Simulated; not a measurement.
Consider a (001) superlattice of 6 layers of AlN and 6 of TiN (both in the rock salt type), in-plane lattice that of MgO; the cell holds Al6N12Ti6 (AlN held in this type, which need not be the stable form). TiN is a metal, and barriers are from its Fermi level to the edges of the other layer.

Level of theory: PBE (plane waves to 420 eV, PAW). Spin–orbit coupling is left out; the runs are not spin-polarised. Its k-point mesh 12×12×2, Fermi–Dirac width 0.05 eV.

### Question
Predict its period and band alignment.

### Answer
```
Item                                                                                    Value
----------------------------------------------------------------------  ---------------------
period                                                                                24.64 Å
in-plane lattice vector                                                               3.008 Å
strain of bulk AlN held on this lattice, in plane and along the normal  +4.50 %, then -3.11 %
hole barrier (PBE)                                                                    1.40 eV
electron barrier (PBE)                                                                2.03 eV
```
